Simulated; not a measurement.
The reference is CaS in the rock salt structure (space group Fm-3m, No. 225).

```yaml
crystal:
  lattice:
    - [0.00000, 2.85601, 2.85601]
    - [2.85601, 0.00000, 2.85601]
    - [2.85601, 2.85601, 0.00000]
  atoms:
    - { symbol: Ca, position: [0.00000, 0.00000, 0.00000] }
    - { symbol: S, position: [0.50000, 0.50000, 0.50000] }
```

Cartesian axes are those of the cell as printed.

Calculations: PBE, PAW, 420 eV (scalar-relativistic without spin-orbit coupling).

Strains are applied to the cell and any free atomic positions relax.

One change was made to it. Results:

| quantity | base | after |
|---|---|---|
| electron mass | 1.4 mₑ along k, 0.31 mₑ across (at X) | 1.4 mₑ along k, 0.31 mₑ across (at X) |
| energy relative to the base (free energy F) | 0 meV/atom | +0.2 meV/atom |

### Question
Which of these changes matches the shifts?
A) uniaxial strain ε_zz = +2.50 %
B) uniaxial strain ε_zz = −2.50 %
C) uniaxial strain ε_zz = −0.50 %

### Answer
C, uniaxial strain ε_zz = −0.50 %. For comparison, the energy relative to the base in the other runs: uniaxial strain ε_zz = −2.50 % gives +6.2 meV/atom; uniaxial strain ε_zz = +2.50 % gives +5.1 meV/atom.

The levels and masses belong to the bands next to the band gap. Masses are band curvatures over ±0.01 Å⁻¹ around the edge. Along k means along the line from Γ to the band edge. Whether these cells are dynamically stable was not tested.
